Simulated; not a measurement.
## A computed series for AlP: response to strain and stress

Start from AlP in the zinc blende structure (space group F-43m, No. 216).

```xyz
2
Lattice="0.0000 2.7393 2.7393 2.7393 0.0000 2.7393 2.7393 2.7393 0.0000" Properties=species:S:1:pos:R:3 pbc="T T T"
P      1.3697     1.3697     1.3697
Al     0.0000     0.0000     0.0000
```

Cartesian axes are those of the cell as printed.

Strains are applied to the cell and any free atomic positions relax; under stress the whole cell relaxes.

Calculations: Kohn–Sham DFT with the r2SCAN functional, run with PAW and 500 eV plane waves, without spin-orbit coupling.

Before the change:

| Item | Value |
|---|---|
| Band gap | 1.93 eV |

### Question
The aim is a band gap between 0.87 eV and 0.94 eV. Which of these changes reaches it?
(A) uniaxial stress, 8 GPa compression along x
(B) uniaxial strain ε_xx = −0.62 %
(C) uniaxial stress, 1 GPa compression along x

### Answer
A, uniaxial stress, 8 GPa compression along x. It gives 0.90 eV; uniaxial stress, 1 GPa compression along x gives 1.82 eV; uniaxial strain ε_xx = −0.62 % gives 1.87 eV. Changes not listed may reach it too

Stability under load was not tested beyond the relaxation.
